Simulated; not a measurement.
Consider Fe in the bcc (W type) structure (space group Im-3m, No. 229; a = 2.7870 Å; ferromagnetic).

All numbers come from PBEsol (PAW, scalar-relativistic without spin-orbit coupling).

Before the change:

The band gap is zero. The lattice parameter a comes out as 2.787 Å.

The change: the non-magnetic state is imposed and the cell is relaxed again.

### Question
What happens to the energy relative to the base, band gap and lattice parameter a?

### Answer
The energy increases by 0.40 eV/atom (to 0.01 eV only: unlike meshes or grids); the band gap is still zero; the lattice parameter a falls by 0.064 Å (2.787 Å → 2.723 Å).

Other magnetic orders, which the real material may have, were not ruled out. Whether these cells are dynamically stable was not tested. The base started in Fmmm and relaxed to Im-3m at this level. Spin-polarised in the final run: base; the other runs are not.
